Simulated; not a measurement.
**Short convergence ladders for Zr₂Si (I4/mcm, 6 atoms in the cell)**

```
CELL_PARAMETERS angstrom
     -3.29979     3.29979     2.64937
      3.29979    -3.29979     2.64937
      3.29979     3.29979    -2.64937
ATOMIC_POSITIONS crystal
  Zr 0.15799 0.65799 0.81598
  Zr 0.84201 0.34201 0.18402
  Zr 0.65799 0.84201 0.50000
  Zr 0.34201 0.15799 0.50000
  Si 0.75000 0.75000 0.00000
  Si 0.25000 0.25000 0.00000
```

Base method: LDA (PW92), default PAW files made with PBE (plane waves).

Base settings: basis.ecutwfc = 420 eV; kpoints.mp_grid.grid = 8 8 8; hamiltonian.xc = lda; hamiltonian.pseudopotentials = {kind: paw} (the program's default PAW files); scf.occupations.method = fermi_dirac; scf.occupations.width = 0.1 eV.

Core times come from one kind of shared machine, to one figure; runs under 30 s give none.

**Zone-centre phonons against the cutoff**

In this ladder: phonons.method = dfpt.

The mesh stays at the base's, so the ladder's end is converged at best in this setting alone.

Frequencies are those of the unrelaxed cell, without the LO-TO term of polar crystals.

Only quantities that move along the ladder and can be compared are tabulated.

| basis.ecutwfc | highest zone-centre frequency (cm⁻¹) | lowest optical frequency (cm⁻¹) | core time / last (rough) |
|---|---|---|---|
| 210 eV | 316.2 | 131.5 | 0.1 |
| 250 eV | 322.0 | 139.1 | 0.1 |
| 295 eV | 326.5 | 140.4 | 0.3 |
| 420 eV | 323.7 | 139.7 | 0.5 |
| 505 eV | 323.8 | 139.7 | 1 |

Coarsest basis.ecutwfc that holds the lowest optical frequency within 1 cm⁻¹ of the last step, with all finer ones: 250 eV, at about 0.1 of the last step's time; the step before is off by 8.2 cm⁻¹.

Coarsest basis.ecutwfc that holds the highest zone-centre frequency within 2 cm⁻¹ of the last step, with all finer ones: 420 eV; the step before is off by 2.7 cm⁻¹.

**The force threshold of a relaxation**

On Zr2Si (Fmm2, 6 atoms in the cell): one atom moved by 0.15 angstrom.

In this ladder: relax = atoms.

The mesh stays at the base's, so the ladder's end is converged at best in this setting alone.

Only quantities that move along the ladder and can be compared are tabulated.

```tsv
relax.f_tol	largest force left (eV/Å)	relaxation steps	core time / last (rough)
0.2 eV/Å	0.0079	3	0.5
0.1 eV/Å	0.0086	4	0.8
0.05 eV/Å	0.0087	4	0.6
0.03 eV/Å	0.0087	4	0.7
0.02 eV/Å	0.0087	4	0.6
0.005 eV/Å	0.0005	5	0.7
0.001 eV/Å	0.0004	6	1
```

Coarsest relax.f_tol that holds the largest force left within 0.005 eV/Å of the last step, with all finer ones: 0.005 eV/Å; the step before is off by 0.0083 eV/Å.

**Zone-centre phonons against the mesh**

In this ladder: phonons.method = dfpt.

Frequencies are those of the unrelaxed cell, without the LO-TO term of polar crystals.

Only quantities that move along the ladder and can be compared are tabulated.

```tsv
kpoints.mp_grid.grid	highest zone-centre frequency (cm⁻¹)	lowest optical frequency (cm⁻¹)
2 2 2	339.3	120.3
3 3 3	322.9	139.9
4 4 4	327.9	143.3
6 6 6	324.1	140.5
```

Coarsest kpoints.mp_grid.grid that holds the highest zone-centre frequency within 10 cm⁻¹ of the last step, with all finer ones: 3 3 3; the step before is off by 15 cm⁻¹.

Coarsest kpoints.mp_grid.grid that holds the lowest optical frequency within 10 cm⁻¹ of the last step, with all finer ones: 3 3 3; the step before is off by 20 cm⁻¹.

On the base run: the starting cell comes from a database of computed structures (which also holds hypothetical and non-ambient phases and stackings), without a prior relaxation at this level. Its lattice was rescaled by up to half a per cent. In the base run, with a pressure of about -5 GPa the cell is away from its equilibrium volume at this level.

Left out of this page: 1 run of the series stopped by limits of time or memory.

Keys are those of the program.
